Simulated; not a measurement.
The parent structure is KZnF$_{3}$ in the cubic perovskite structure (space group Pm-3m, No. 221).

```yaml
crystal:
  lattice:
    - [4.12746, 0.00000, 0.00000]
    - [0.00000, 4.12746, 0.00000]
    - [0.00000, 0.00000, 4.12746]
  atoms:
    - { symbol: K, position: [0.00000, 0.00000, 0.00000] }
    - { symbol: Zn, position: [0.50000, 0.50000, 0.50000] }
    - { symbol: F, position: [0.50000, 0.00000, 0.50000] }
    - { symbol: F, position: [0.00000, 0.50000, 0.50000] }
    - { symbol: F, position: [0.50000, 0.50000, 0.00000] }
```

Cartesian axes are those of the cell as printed.

Calculations: PBE (PAW; 420 eV plane waves; without spin-orbit coupling).

Now apply this change: biaxial strain −1.80 %, plane normal [001], relaxed out of plane (Cartesian); in-plane vectors clamped, the third vector and the atoms free.

### Question
Predict the new ratio −ε⊥/ε∥.

### Answer
The ratio −ε⊥/ε∥ comes out as 0.88.

### Question
What does the calculation give for the in-plane stress after the change?

### Answer
The mean in-plane stress (compression positive) amounts to +2.5 GPa.

Stability against distortions was not tested. Many cubic perovskites are stable only at high temperature; tilts and polar distortions were not tested.
